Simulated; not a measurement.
BaH2: pressure series

Start from BaH2 (space group P-3m1, No. 164; a = 3.864 Å, c = 3.239 Å).

Cell and atoms are relaxed at each pressure.

All numbers come from PBEsol-D3(BJ) (PAW, without spin-orbit coupling).

Problem. Only one of these has a band gap. Which?
A) P = 3 GPa
B) P = −2 GPa
C) P = 7.5 GPa
D) P = 1.5 GPa
E) P = 5 GPa

Solution. B, P = −2 GPa. Computed: P = 7.5 GPa: zero; P = −2 GPa: 0.30 eV; P = 3 GPa: zero; P = 1.5 GPa: zero; P = 5 GPa: zero

Relaxations keep the symmetry of their start, so a distortion to a lower symmetry or another phase is not found. Along this pressure series the puckered hydrogen layers flatten gradually; at P = 5 GPa and above they are flat, and the space group is P6/mmm (No. 191). BaH2 in this structure type is a model phase that may not exist. A zero or small gap at this level can be the functional's error rather than a property of the material.
